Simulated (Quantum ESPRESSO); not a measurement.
# Sensitivity of a calculation on a (001) slab of AlNi (cut from a parent of space group no. 221; 8 atoms in the cell) to its settings

```xyz
8
Lattice="2.8900 0.0000 0.0000 0.0000 2.8900 0.0000 0.0000 0.0000 26.0090" Properties=species:S:1:pos:R:3 pbc="T T T"
Al     1.4450     1.4450     8.0000
Al     1.4450     1.4450    10.8597
Al     1.4450     1.4450    13.7195
Al     1.4450     1.4450    16.5792
Ni     0.0000     0.0000     9.4299
Ni     0.0000     0.0000    12.2896
Ni     0.0000     0.0000    15.1493
Ni     0.0000     0.0000    18.0090
```

Base run A: Quantum ESPRESSO with PBE, PSlibrary PAW (PBE) pseudopotentials, self-consistent single point.

Its settings: ecutwfc = 50 Ry; ecutrho = 300 Ry; occupations = smearing; smearing = marzari-vanderbilt; degauss = 0.019992 Ry; mixing_mode = local-TF; potentials = {Al: Al.pbe-n-kjpaw_psl.1.0.0.UPF, Ni: Ni.pbe-n-kjpaw_psl.1.0.0.UPF}; K_POINTS = automatic 6 6 1 0 0 0; tefield = true; dipfield = true; edir = 3; emaxpos = 0.97; eopreg = 0.05; eamp = 0; conv_thr = 1e-10 Ry; mixing_beta = 0.3.

The starting cell comes from a database of computed structures (which also holds hypothetical and non-ambient phases and stackings), without a prior relaxation at this level. The slab is cut from that crystal, and its faces are unrelaxed. Its lattice was rescaled in the plane by a random factor within 2.5 % of one. Spin polarisation is off. In the base run, forces exceed 1 eV/Å. Without a gap this mesh is coarse (it stands for a supercell whose shortest in-plane vector is 17 Å).

ΔF is the free energy per atom less that of run A. 

Runs:
- B: vacuum of 15 angstrom (first run: 16 Å)
- C: ecutwfc: 50 Ry → 65 Ry; ecutrho: 300 Ry → 390 Ry
- D: nosym: default → true (run A already used no symmetry beyond the identity, so both runs have the same 20 k-points)

```tsv
run	ΔF (meV/atom)	largest force (eV/Å)
A	0.00	1.018
B	-0.05	1.018
C	-4.5	1.018
D	0.00	1.018
```

Run C against A: The free energy goes down by 4.5 meV/atom and the largest force stays at 1.018 eV/Å.

Run D against A: The free energy hardly moves (within 1 meV/atom) and the largest force stays at 1.018 eV/Å.

Run B against A: The free energy hardly moves (within 1 meV/atom) and the largest force stays at 1.018 eV/Å.
